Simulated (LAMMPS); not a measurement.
Quenches at 1e+12 K/s across the composition of ZnSe (zinc blende) with a share x of Zn sites Cd; each row starts from its own melt temperature.

All values are model results, not measurements: classical MD, pair style sw, file CdTeZnSeHgS0.sw, run in LAMMPS.

```tsv
x	density	state
0.25	5.18 g/cm³ (one sample)	crystallised
0.5	5.37 g/cm³ (one sample)	crystallised
0.75	5.43 g/cm³ (one sample)	crystallised
```

Densities are at 300 K and zero pressure. The cells froze into crystals with many defects, a few per cent less dense than the perfect crystal in the same model. That is as much as the steps between rows, so the table doesn't give the density of the perfect alloy.

Caution: the real mixed crystal melts over a range of temperatures, and its melt loses volatile elements when open.

Caution: the cell keeps the atom count and shape of the starting crystal, which eases freezing.
